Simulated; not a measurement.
## Spinel HgCr2O4

The numbers are results of r²SCAN+rVV10 (plane waves, PAW), not measurements.

Settings: plane-wave cutoff 560 eV, 8×8×8 k mesh, Fermi–Dirac smearing 0.01 eV, spin-polarised with parallel moments, scalar-relativistic PAW data made under PBE.

Cell (relaxed at this level):

```yaml
crystal:
  lattice:
    - [0.00000, 4.33056, 4.33056]
    - [4.33056, 0.00000, 4.33056]
    - [4.33056, 4.33056, 0.00000]
  atoms:
    - { symbol: Cr, position: [0.62500, 0.12500, 0.62500], spin: 3.0 }
    - { symbol: Cr, position: [0.12500, 0.62500, 0.62500], spin: 3.0 }
    - { symbol: Cr, position: [0.62500, 0.62500, 0.12500], spin: 3.0 }
    - { symbol: Cr, position: [0.62500, 0.62500, 0.62500], spin: 3.0 }
    - { symbol: Hg, position: [0.00000, 0.00000, 0.00000] }
    - { symbol: Hg, position: [0.25000, 0.25000, 0.25000] }
    - { symbol: O, position: [0.39579, 0.81262, 0.39579] }
    - { symbol: O, position: [0.43738, 0.85421, 0.85421] }
    - { symbol: O, position: [0.39579, 0.39579, 0.81262] }
    - { symbol: O, position: [0.85421, 0.43738, 0.85421] }
    - { symbol: O, position: [0.39579, 0.39579, 0.39579] }
    - { symbol: O, position: [0.85421, 0.85421, 0.85421] }
    - { symbol: O, position: [0.81262, 0.39579, 0.39579] }
    - { symbol: O, position: [0.85421, 0.85421, 0.43738] }
```

```
Property                                      Result
-------------------------------------------  -------
bulk modulus B0                              187 GPa
band gap                                     0.74 eV
smallest direct gap on the k points sampled  1.15 eV
pressure derivative B′ of the bulk modulus       4.6
```

Note: the magnetic order was assumed, not searched for or taken from measurement; without U or exact exchange, gaps and moments of open d shells tend to come out too small.

Spins in the cell block are starting values.

Spin–orbit coupling is not included.

The computed numbers hold no vibrational or temperature effects.
